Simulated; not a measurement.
# Carrier doping in SrTiO3

Take SrTiO$_{3}$ in the cubic perovskite structure (space group Pm-3m, No. 221; a = 3.907 Å) as the base.

Carriers are added at fixed cell with a uniform background; the Fermi–Dirac width is that of 300 K.

Level of theory: plane-wave PAW DFT at the r2SCAN level (unnamed code 500 eV), without spin-orbit coupling.

Notes on the quantities. Fermi level from band edge: Fermi level relative to the doped band's edge (positive inside the band; to 0.05 eV).

| electron density (10^21 cm⁻³) | Fermi level from band edge (eV) |
|---|---|
| 2 | 0.20 |
| 3 | 0.25 |
| 5 | ? |
| 7 | 0.55 |

Fit E_F = C n^s, fitted as a line in log–log form (a parabolic band gives s = 2/3) to the rows shown and predict the withheld row.

Least squares on the printed values gives C = 0.11 eV, s = 0.83 (largest residual 0.02 eV); this predicts 0.41 eV, and the run gives 0.40 eV, in agreement.

Charged cell with a jellium background: band edges are those of the host's band count, energies are not comparable with the neutral cell, and many-body gap narrowing is missing. Whether these cells are dynamically stable was not tested. All final runs are without spin polarisation. Many cubic perovskites are stable only at high temperature; tilts and polar distortions were not tested.
